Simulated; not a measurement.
# The (31-42) surface of hcp Ti in its 1x1 cell, outermost plane spacing 0.23 Å in the ideal cut

These are PBE (plane waves to 420 eV, PAW) values and carry that method's errors.

Model: 32-atom slab, 10.4 Å thick at the start (thin: gaps and levels are the slab's own), 6x5x1 mesh, Fermi-Dirac 0.1 eV, dipole correction, all atoms relaxed; held to the start's symmetry, so lower structures may exist; no spin, no spin-orbit, no U.

```json
{
  "surface energy (mean of both faces)": "2.00 J/m²",
  "surface_energy_before_relaxation": "2.14 J/m²",
  "work_function_of_the_top_face": "3.63 eV",
  "energy_released_by_relaxation": "0.93 eV",
  "cost": "roughly 28 core-minutes"
}
```
